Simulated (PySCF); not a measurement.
PySCF 2.14.0, WB97X/def2-svp: Al(F)(Me)2(AsH3) ([AsH3].[CH3][Al]([CH3])[F]), 14 atoms. The geometry is a generated start, not checked to be a minimum at this level.

```json
{
 "task": "energy and gradient",
 "method": "wb97x",
 "basis": "def2-svp",
 "mol.max_memory": "7000 MB",
 "mf.init_guess": "minao (default)",
 "mf.DIIS": "CDIIS (default)",
 "mf.diis_space": "8 (default)",
 "mf.conv_tol": "1e-09 (default)",
 "mf.grids.level": "3 (default)",
 "basis functions (reference run)": "137",
 "grid points (reference run)": "170376"
}
```

```xyz
14

Al     0.2426     0.6614     0.7744
F      1.8339     1.1143     0.9233
C     -0.3641    -0.8869     1.8633
H     -1.1250    -1.4652     1.3255
H     -0.7958    -0.6481     2.8385
H      0.4734    -1.5689     2.0548
C     -0.9227     1.8563    -0.3120
H     -1.8851     2.0704     0.1576
H     -1.1555     1.3985    -1.2834
H     -0.4573     2.8227    -0.5286
As     0.9309    -1.0487    -1.3859
H      2.0461    -2.0099    -1.6581
H      1.2105    -0.3422    -2.6680
H     -0.0319    -1.9538    -2.1014
```

The reference run uses exact four-centre integrals. Single runs; times are not shown.

Settings tried, all else as in the reference:
- density fitting of J alone, exact K
- density fitting, auxbasis = autoaux
- density fitting, auxbasis = def2-universal-jfit
- density fitting

Problem. Which of these stay within 1.0 meV/atom in energy, 10 meV/Å in forces (largest component) of the reference run?

Solution. Within it: density fitting, auxbasis = autoaux; density fitting; density fitting of J alone, exact K. Outside: density fitting, auxbasis = def2-universal-jfit.

```tsv
setting	energy against the reference	difference in forces (largest component)
density fitting, auxbasis = autoaux	−0.067 meV/atom	0.96 meV/Å
density fitting	−0.21 meV/atom	3.6 meV/Å
density fitting of J alone, exact K	−0.30 meV/atom	3.8 meV/Å
density fitting, auxbasis = def2-universal-jfit	+7300 meV/atom	300 meV/Å
```

Total energies are compared; such shifts often cancel in part in energy differences. def2-universal-jfit is made for Coulomb alone and misses functions that exchange needs. Also tried and not ranked: density fitting, auxbasis = def2-universal-jkfit (same energy as a listed run); COSX exchange (sgx_fit, pjs) with fitted J, mf.with_df.grids_level_i = 1, mf.with_df.grids_level_f = 1 (gradient came out as NaN); COSX exchange (sgx_fit, pjs) with fitted J, mf.with_df.grids_level_i = 1, mf.with_df.grids_level_f = 2 (default) (gradient came out as NaN); COSX exchange (sgx_fit, pjs) with fitted J, mf.with_df.grids_level_i = 1, mf.with_df.grids_level_f = 3 (gradient came out as NaN); COSX exchange (sgx_fit, pjs) with fitted J, mf.with_df.grids_level_i = 1, mf.with_df.grids_level_f = 4 (gradient came out as NaN). The tolerance is a choice made for this comparison.
